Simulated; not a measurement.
Y on the 1x1 (110) surface of bcc W, one in a 2x2 cell, energies for each (28.7 Å²). Energies are against an atom of hcp Y, without zero-point or thermal terms; each row is named by its start.

The numbers are results of PBE (plane waves to 420 eV, PAW), not measurements.

Slab: 17 atoms, 6.6 Å thick at the start under the adsorbate (thin: gaps and levels are the slab's own); k 6x6x1, smearing 0.1 eV, dipole-corrected; 8 atoms held, the rest relaxed; each run with such symmetry as its start has; no spin, no spin-orbit, no U, no dispersion correction.

A negative adsorption energy means that the adsorbate is more stable on the surface than in its reference. Heights count from the host atoms within 0.3 Å of the top one.

| starting site | E_ads (eV) | height (Å) | nearest host atom (Å) | bonded to | Δ work function (eV) | lateral drift (Å) |
|---|---|---|---|---|---|---|
| top W | -0.25 | 2.40 | W 2.55 | 7 W | ___ | 0.0 |
| hollow W-W-W | -0.71 | 2.32 | W 2.86 | 4 W | -2.54 | 0.6 |
| bridge W-W (span 2.8 Å) | -0.42 | ___ | W 2.79 | 6 W | -2.45 | 0.0 |
| bridge W-W (span 3.2 Å) | -0.71 | 2.32 | W 2.87 | 4 W | -2.54 | 0.0 |

Problem. What belongs in the gaps?

Solution. 
- top W, Δ work function (eV): -2.30
- bridge W-W (span 2.8 Å), height (Å): 2.37
